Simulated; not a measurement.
The parent structure is CdSe in the zinc blende structure (space group F-43m, No. 216; a = 6.196 Å). Axes: x, y, z lie along the cube axes.

Level of theory: PBE (PAW, no SOC).

One thing is altered: a pure shear with ε_xy = ε_yx = 0.0114; the atoms relax in the strained cell.

Task: Estimate the effect on the stress and energy relative to the base.

Result: The stress (xx, yy, zz, yz, xz, xy; compression positive) comes out as (-0.01, -0.01, -0.01, 0.00, 0.00, -0.49) GPa; the energy rises by 1.0 meV/atom.

Stability against distortions was not tested.
